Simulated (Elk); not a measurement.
## Worked example: self-consistent single point of Ag3As (P6_3/mmc, 8 atoms in the cell) in Elk

Method of the run: LDA (PW92), all-electron FP-LAPW, Elk's shipped species files, LAPW+lo basis run with Elk.

The input file:

```
tasks
  0

rgkmax
  7.5

gmaxvr
  16.0

nxoapwlo
  1

swidth
  0.00367493

maxscl
  100

avec
   11.2250492717   -0.0000001166    0.0000000000
   -5.6125245349    9.7211778864    0.0000000000
    0.0000000000    0.0000000000    9.0714601859

atoms
  2
  'Ag.in'
  6
  0.3332090000  0.1666040000  0.7500000000    0.0 0.0 0.0
  0.6667890000  0.8333940000  0.2500000000    0.0 0.0 0.0
  0.1666040000  0.3332090000  0.2500000000    0.0 0.0 0.0
  0.8333940000  0.6667890000  0.7500000000    0.0 0.0 0.0
  0.8333940000  0.1666040000  0.7500000000    0.0 0.0 0.0
  0.1666040000  0.8333940000  0.2500000000    0.0 0.0 0.0
  'As.in'
  2
  0.6666666667  0.3333333333  0.2500000000    0.0 0.0 0.0
  0.3333333333  0.6666666667  0.7500000000    0.0 0.0 0.0

ngridk
  4 4 4
```

Log, with long lists cut:

```
│ Elk code version 10.2.4 │

All units are atomic (Hartree, Bohr, etc.)

│ Ground-state run starting from atomic densities │

Lattice vectors :
   11.22504927     -0.1166000000E-06   0.000000000
  -5.612524535       9.721177886       0.000000000
   0.000000000       0.000000000       9.071460186

Unit cell volume      :    989.8840864
Brillouin zone volume :   0.2505851108

Muffin-tin inner radius fraction :   0.1000000000E-01

Nuclei treated as point charges

Species :    1 (Ag)
 parameters loaded from : Ag.in
 name : silver
 nuclear charge    :   -47.00000000
 electronic charge :    47.00000000
 atomic mass :    196631.6997
 muffin-tin radius :    2.600000000
 number of radial points in muffin-tin :    597
 atomic positions (lattice), magnetic fields (Cartesian) :
   1 :   0.66654233  0.83327067  0.50000000    0.00000000  0.00000000  0.00000000
   2 :   0.00012233  0.50006067  0.00000000    0.00000000  0.00000000  0.00000000
   3 :   0.49993733  0.99987567  0.00000000    0.00000000  0.00000000  0.00000000
   4 :   0.16672733  0.33345567  0.50000000    0.00000000  0.00000000  0.00000000
   5 :   0.16672733  0.83327067  0.50000000    0.00000000  0.00000000  0.00000000
   6 :   0.49993733  0.50006067  0.00000000    0.00000000  0.00000000  0.00000000

Species :    2 (As)
 parameters loaded from : As.in
 name : arsenic
 nuclear charge    :   -33.00000000
 electronic charge :    33.00000000
 atomic mass :    136573.7219
 muffin-tin radius :    2.400000000
 number of radial points in muffin-tin :    497
 atomic positions (lattice), magnetic fields (Cartesian) :
   1 :   0.00000000  0.00000000  0.00000000    0.00000000  0.00000000  0.00000000
   2 :   0.66666667  0.33333333  0.50000000    0.00000000  0.00000000  0.00000000

Total number of atoms per unit cell :    8

Spin treatment :
 spin-unpolarised

Number of Bravais lattice symmetries :   24
Number of crystal symmetries         :    8
   [... lines left out ...]
Maximum |G| for potential and density :    16.00000000
 potential will be trimmed for |G| > 2 gkmax
Constant for pseudocharge density :   10
Radial integration step length :    4

G-vector grid sizes :     60    60    48
Number of G-vectors :    68459

Maximum angular momentum used for
 APW functions                      :    8
 outer part of muffin-tin           :    6
 inner part of muffin-tin           :    1

Total nuclear charge    :   -348.0000000
Total core charge       :    204.0000000
Total valence charge    :    144.0000000
Total excess charge     :    0.000000000
Total electronic charge :    348.0000000

Effective Wigner radius, rₛ :   0.8789661760

Number of empty states         :   32
Total number of valence states :  104
Total number of core states    :  204

Total number of local-orbitals :  138

Exchange-correlation functional :      3     0     0
 Perdew-Wang/Ceperley-Alder, Phys. Rev. B 45, 13244 (1992)
 gradient requirement :    0
 local density approximation (LDA)

Smearing type :    3
 Fermi-Dirac
Smearing width :   0.3674930000E-02
Effective electronic temperature (K) :    1160.451112

Mixing type :    3
 Broyden mixing, J. Phys. A: Math. Gen. 17, L317 (1984)

Kohn-Sham potential initialised from atomic data
│ Self-consistent loop started │
│ Loop number : 1 │
 total energy                :     -36372.2957346
│ Loop number : 2 │
 total energy                :     -36373.9695710
RMS change in Kohn-Sham potential (target) :   0.1740747052     (  0.1000000000E-05)
Absolute change in total energy (target)   :    1.673836382     (  0.1000000000E-03)
│ Loop number : 3 │
 total energy                :     -36384.5376262
RMS change in Kohn-Sham potential (target) :   0.1217365135     (  0.1000000000E-05)
Absolute change in total energy (target)   :    10.98651435     (  0.1000000000E-03)
│ Loop number : 4 │
 total energy                :     -36385.7562729
RMS change in Kohn-Sham potential (target) :   0.1085407401     (  0.1000000000E-05)
Absolute change in total energy (target)   :    3.965275231     (  0.1000000000E-03)
│ Loop number : 5 │
 total energy                :     -36389.3548965
RMS change in Kohn-Sham potential (target) :   0.5229176877E-01 (  0.1000000000E-05)
Absolute change in total energy (target)   :    4.589942455     (  0.1000000000E-03)
   [... lines left out ...]
Absolute change in total energy (target)   :   0.3429537581E-02 (  0.1000000000E-03)
│ Loop number : 14 │
 total energy                :     -36390.3005794
RMS change in Kohn-Sham potential (target) :   0.3073389712E-06 (  0.1000000000E-05)
Absolute change in total energy (target)   :   0.1112997132E-02 (  0.1000000000E-03)
│ Loop number : 15 │
 total energy                :     -36390.3006851
RMS change in Kohn-Sham potential (target) :   0.1184299031E-06 (  0.1000000000E-05)
Absolute change in total energy (target)   :   0.3839159181E-03 (  0.1000000000E-03)
│ Loop number : 16 │
 total energy                :     -36390.3007096
RMS change in Kohn-Sham potential (target) :   0.2014621500E-07 (  0.1000000000E-05)
Absolute change in total energy (target)   :   0.1204906730E-03 (  0.1000000000E-03)
│ Loop number : 17 │
 total energy                :     -36390.3007084
RMS change in Kohn-Sham potential (target) :   0.9246081757E-08 (  0.1000000000E-05)
Absolute change in total energy (target)   :   0.2899033279E-04 (  0.1000000000E-03)
Convergence targets achieved

│ Loop number : 18 │

Energies :
 Fermi                       :     0.234668813251
 sum of eigenvalues          :     -21690.7151515
 electron kinetic            :      37954.1572113
 core electron kinetic       :      36404.0836332
 Coulomb                     :     -73315.7414205
 Coulomb potential           :     -58281.0947414
 nuclear-nuclear             :     -3517.80424112
 electron-nuclear            :     -81314.7796173
 Hartree                     :      11516.8424380
 Madelung                    :     -44175.1940498
 xc potential                :     -1363.77762141
 exchange                    :     -995.927460324
 correlation                 :     -32.7851782363
 electron entropic           :    -0.386149341030E-02
 total energy                :     -36390.3007093

Density of states at Fermi energy :    90.12618367
 (states/Hartree/unit cell)

Estimated indirect band gap :   0.1182776381E-02
 from k-point     10 to k-point      2
Estimated direct band gap   :   0.7889952164E-02
 at k-point      6

Charges :
 core                        :    204.0000000
 valence                     :    144.0000000
 interstitial                :    9.917672232
 muffin-tins (core leakage)
  species :    1 (Ag)
   atom    1                 :    45.92493814     (  0.1282209894E-08)
   atom    2                 :    45.92458470     (  0.1282810302E-08)
   atom    3                 :    45.92493814     (  0.1282209894E-08)
   atom    4                 :    45.92458470     (  0.1282810302E-08)
   atom    5                 :    45.91068732     (  0.1282810302E-08)
   atom    6                 :    45.91068732     (  0.1282209894E-08)
  species :    2 (As)
   atom    1                 :    31.28095373     (  0.1430811329E-03)
   atom    2                 :    31.28095373     (  0.1430811329E-03)
 total in muffin-tins        :    338.0823278
 total calculated charge     :    348.0070160
 total charge                :    348.0000000
 error                       :   0.7016016450E-02

│ Self-consistent loop stopped │
```

The run converged in 18 iterations. The count includes the last loop, which Elk runs after its targets are met. Elk found only 8 crystal symmetries for these coordinates, where P6_3/mmc has 24. The six Ag atoms are equivalent in that space group, so their unequal sphere charges (45.92 and 45.91) are a numerical artefact, not a sign of different silver sites.

The starting cell comes from a database of computed structures (which also holds hypothetical and non-ambient phases and stackings), without a prior relaxation at this level. Values depend on the basis (sphere radii, cutoffs, local orbitals), which need not be converged. The run gives no clean gap (levels at the Fermi energy touch, overlap or are partly filled at this smearing), which alone does not show that the compound is a metal. The log's line on a gap gives a spacing of levels on this mesh, which the program prints for metals too.

Cost on one core of a shared machine: roughly 3 min.
